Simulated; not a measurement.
Start of a relaxation of wurtzite ZnO, (0001) cell, strained to GaN -3.0% (held in plane at the lattice of GaN strained by -3 %):

```xyz
4
Lattice="3.1216 0.0000 0.0000 -1.5608 2.7034 0.0000 0.0000 0.0000 5.5021" Properties=species:S:1:pos:R:3 pbc="T T T"
Zn     0.0000     1.8023     0.0000
O      0.0000     1.8023     2.0688
Zn     1.5608     0.9011     2.7511
O      1.5608     0.9011     4.8198
```

Method: PBE (plane waves to 420 eV, PAW). Spin–orbit coupling is left out. Its k-point mesh 12×12×6, Fermi–Dirac width 0.01 eV.

Held fixed: cell quantities a, b, angles; free forces relaxed under 0.01 eV/Å.

**Question.** What does it relax into, and how much energy is released?

**Answer.** The energy falls by 0.072 eV, and the end has space group P6_3mc, which the start had and the run cannot lower.

```xyz
4
Lattice="3.1216 0.0000 0.0000 -1.5608 2.7034 0.0000 0.0000 0.0000 5.5200" Properties=species:S:1:pos:R:3 pbc="T T T"
Zn     0.0000     1.8023     0.0537
O      0.0000     1.8023     2.0219
Zn     1.5608     0.9011     2.8137
O      1.5608     0.9011     4.7819
```
